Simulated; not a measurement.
Results of HSE06 (plane waves, PAW) for CaHfSe3 (model structure, started from the cubic perovskite type, Pm-3m, No. 221, 5 atoms in the cell).

Input:

Input:
```yaml
crystal:
  lattice:
    - [5.1230742421, 0.0, 0.0]
    - [0.0, 5.1230742421, 0.0]
    - [0.0, 0.0, 5.1230742421]
  atoms:
    - { symbol: Ca, position: [0.0, 0.0, 0.0] }
    - { symbol: Hf, position: [0.5, 0.5, 0.5] }
    - { symbol: Se, position: [0.0, 0.5, 0.5] }
    - { symbol: Se, position: [0.5, 0.5, 0.0] }
    - { symbol: Se, position: [0.5, 0.0, 0.5] }
basis:
  ecutwfc: 460
  ecutrho_ratio: 4
  xc_grid: 2
kpoints:
  mp_grid: { grid: [6, 6, 6] }
hamiltonian:
  xc: hse06
  dispersion: none
  pseudopotentials: { kind: paw }
scf:
  occupations: { method: fermi_dirac, width: 0.05 }
  convergence: { dr2_threshold: 0.0000000005 }
output:
  forces: true
  stress: true
  eigenvalues: true
```

From the output:

```
WARN output.stress: scf.exx.energy_threshold = 1e-6 eV is looser than the 5e-8 eV advised for a stress under a hybrid functional (1e-8 eV for each atom of the …
Crystal: 5 atoms, lattice volume = 134.460 Å³
Basis set: ecut = 460 eV, 2969 PW (Γ), exchange–correlation on 72×72×72 points (8 copies of the dense FFT grid, shifted against one another)
Bands: 51, of which v1, the nominal top of the filled ones, is band 42 counted from 1 (41 counted from 0)
Symmetry: 48 space group operations
Space group: Pm-3m (ITA 221), of the structure as read, at distance tolerance 5.1e-5 Å
k-points: 20 of 216
SCF iter   1: F=—  HF=-33951.552837 eV  |F-HF|=—  |Δ(HF+E_count)|=         —  Δρ=2.01e-3  dr2=3.35e-3
SCF iter   2: F=—  HF=-33951.552788 eV  |F-HF|=—  |Δ(HF+E_count)|=   4.91e-5  Δρ=9.04e-4  dr2=6.35e-4
  ...
SCF 1 converged in 9 iterations: F = -33951.552834 eV  dr2 = 2.48e-11
Crystal: 5 atoms, lattice volume = 134.460 Å³
Initial density: handed on by an earlier stage of this run
Crystal: 5 atoms, lattice volume = 134.460 Å³
Crystal: 5 atoms, lattice volume = 134.460 Å³
SCF iter   2: F=—  HF=-33957.655059 eV  |F-HF|=—  |Δ(HF+E_count)|=   1.54e-9  Δρ=8.74e-7  dr2=7.74e-10
SCF iter   3: F=-33957.655059 eV  HF=-33957.655059 eV  |F-HF|=2.62e-10  |Δ(HF+E_count)|=   4.46e-9  Δρ=4.06e-7  dr2=4.04e-10
SCF 4 converged in 3 iterations: F = -33957.655059 eV  dr2 = 4.04e-10
Free energy (F): -33957.655059 eV
Internal energy: -33957.655030 eV  (E = F + TS)
E sigma→0 (E₀):  -33957.655044 eV
Fermi energy:    9.442206 eV
--- Forces (eV/Å), atoms counted from 1 ---
  atom   1  Ca    -0.00000000     0.00000000     0.00000000
  atom   2  Hf     0.00000000    -0.00000000     0.00000000
  atom   3  Se    -0.00000000    -0.00000000    -0.00000000
  atom   4  Se    -0.00000000    -0.00000000     0.00000000
  atom   5  Se    -0.00000000     0.00000000    -0.00000000
--- Stress (GPa, compression-positive) ---
        1.853483       0.000000       0.000000
       -0.000000       1.853483       0.000000
        0.000000       0.000000       1.853483
  P = ⅓ Tr σ = 1.8535 GPa (18.535 kbar)
```

The PAW data were made under PBE.

Note: PBE has no gap here, and a hybrid on a coarse mesh can open a false one. Note: the relaxation could raise the start's symmetry but not lower it, so the cell can be a saddle point. Note: cell and atoms aren't relaxed at this level (pressure 1.9 GPa).

A model structure was made by putting elements into a prototype or built by hand; it is no filed structure, need not be a known phase, and can be a saddle point held by its symmetry.
